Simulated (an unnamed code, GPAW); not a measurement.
A GPAW input for a self-consistent single point of Nb₃Sb (Pm-3n, 8 atoms in the cell) (DFT LDA (Perdew-Wang 92), plane waves, GPAW PAW datasets LDA (gpaw-data 1.0.1)):

```python
from ase import Atoms
from ase.units import GPa
from gpaw import GPAW

atoms = Atoms(['Nb', 'Nb', 'Nb', 'Nb', 'Nb', 'Nb', 'Sb', 'Sb'],
              cell=[[5.196421, 0.000000, 0.000000],
                    [0.000000, 5.196421, 0.000000],
                    [0.000000, 0.000000, 5.196421]],
              scaled_positions=[[0.250000, 0.000000, 0.500000],
                                [0.750000, 0.000000, 0.500000],
                                [0.500000, 0.750000, 0.000000],
                                [0.500000, 0.250000, 0.000000],
                                [0.000000, 0.500000, 0.750000],
                                [0.000000, 0.500000, 0.250000],
                                [0.000000, 0.000000, 0.000000],
                                [0.500000, 0.500000, 0.500000]],
              pbc=True)

calc = GPAW(mode={'name': 'pw', 'ecut': 600},
            xc='LDA',
            kpts=(5, 5, 5),
            occupations={'name': 'fermi-dirac', 'width': 0.1},
            nbands=-12,
            convergence={'forces': 0.001},
            symmetry={'symmorphic': False, 'tolerance': 0.0005},
            maxiter=120,
            txt='-')

atoms.calc = calc

energy = atoms.get_potential_energy()
print('Energy (eV):', round(energy, 6))
forces = atoms.get_forces()
print('Forces (eV/Ang):')
print(forces.round(5))
stress = atoms.get_stress()
print('Stress (GPa, Voigt):', (stress / GPa).round(4))
```

Write the same calculation as an input for the unnamed code.

This is the input that was run; spellings and numerical settings could be chosen otherwise.

Unnamed-code input:
```yaml
crystal:
  lattice:
    - [5.196421, 0.000000, 0.000000]
    - [0.000000, 5.196421, 0.000000]
    - [0.000000, 0.000000, 5.196421]
  atoms:
    - { symbol: Nb, position: [0.250000, 0.000000, 0.500000] }
    - { symbol: Nb, position: [0.750000, 0.000000, 0.500000] }
    - { symbol: Nb, position: [0.500000, 0.750000, 0.000000] }
    - { symbol: Nb, position: [0.500000, 0.250000, 0.000000] }
    - { symbol: Nb, position: [0.000000, 0.500000, 0.750000] }
    - { symbol: Nb, position: [0.000000, 0.500000, 0.250000] }
    - { symbol: Sb, position: [0.000000, 0.000000, 0.000000] }
    - { symbol: Sb, position: [0.500000, 0.500000, 0.500000] }
kpoints:
  mp_grid: { grid: [5, 5, 5] }
hamiltonian:
  xc: lda
  pseudopotentials: { paw: { folder: ./paw }, kind: paw }
scf:
  occupations: { method: fermi_dirac, width: 0.1 }
output:
  forces: true
  eigenvalues: true
  stress: true
```

Basis settings and potentials, where a program has them, do not carry over. This input uses DFT, LDA (PW92), plane waves, PAW files made with PBE. Both programs use the Perdew-Wang 92 parametrisation of LDA here. Both were run: pressure -0.38 GPa in GPAW and 0.90 in the unnamed code. The unnamed code's pressure is the one without its finite-basis correction.

On the unnamed code: the starting cell comes from a database of computed structures (which also holds hypothetical and non-ambient phases and stackings), without a prior relaxation at this level. Its lattice was rescaled by a random factor within 2.5 % of one. For this run, on top of that: lattice scaled by 0.98. Spin polarisation is off.

On GPAW: the starting cell comes from a database of computed structures (which also holds hypothetical and non-ambient phases and stackings), without a prior relaxation at this level. Its lattice was rescaled by a random factor within 2.5 % of one. For this run, on top of that: lattice scaled by 0.98. Spin polarisation is off.
